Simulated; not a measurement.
## Habitual settings against a tight run: Fe (Im-3m, 1 atom in the cell)

Self-consistent single point.

```
CELL_PARAMETERS angstrom
     -1.40232     1.40232     1.40232
      1.40232    -1.40232     1.40232
      1.40232     1.40232    -1.40232
ATOMIC_POSITIONS crystal
  Fe 0.00000 0.00000 0.00000
```
Moments meant for the start (each program seeds them in its own way; μB, in the order of the atoms Fe): 4.0.

Level of theory: PBE, PAW files (plane waves).

Base settings: basis.ecutwfc = 420 eV; kpoints.mp_grid.grid = 16 16 16; hamiltonian.xc = pbe; hamiltonian.pseudopotentials = {kind: paw} (the program's default PAW files); magnetization.spin_polarized = true; scf.occupations.method = cold; scf.occupations.width = 0.1 eV.

Tight run (finer mesh or higher cutoff; not a proven limit): basis.ecutwfc: 420 eV → 590 eV; kpoints.mp_grid.grid: 16 16 16 → 22 22 22; scf.convergence.dr2_threshold: default (1e-07 eV) → 1e-09 eV. It gave Fermi level (on the code's own zero) 19.10 eV; pressure 5.93 GPa; size of the cell's spin moment 2.13 μB.

Quick runs, as changes from the base:
- A: the base itself
- B: basis.ecutwfc: 420 eV → 295 eV; kpoints.mp_grid.grid: 16 16 16 → 4 4 4; kpoints.mp_grid.shift: default → 0.5 0.5 0.5; scf.convergence.dr2_threshold: default (1e-07 eV) → 0.001 eV

Energies are extrapolated to zero smearing width, which holds to low order in the width alone.

The count of work is k-points × plane waves × bands × iterations; it is no time. 

Pressures in the table are the program's without its Pulay estimate, at a fixed set of plane waves; the tight run's value above holds the estimate.

The starting cell comes from a database of computed structures (which also holds hypothetical and non-ambient phases and stackings), without a prior relaxation at this level. Its lattice was rescaled by a random factor within 2.5 % of one. With one magnetic atom in the cell only a parallel order is possible. In the base run, with a pressure of about 5 GPa the cell is away from its equilibrium volume at this level.

```csv
run,energy less tight (meV/atom),pressure less tight (GPa),size of the net moment less tight (μB/atom),count of work / tight
A,8.2,-0.85,-0.03,0.24
B,469.2,-47.73,-0.14,0.0061
```

Among the runs at the tight run's level, the energy misses run from 8.2 to 469.2 meV/atom.

Left out of this page: 3 runs of the series outside the window shown, repeating another row's setting, or not comparable; 1 run of the series unsound by tests on forces, stress, charge or solver warnings.

Keys are those of the program.
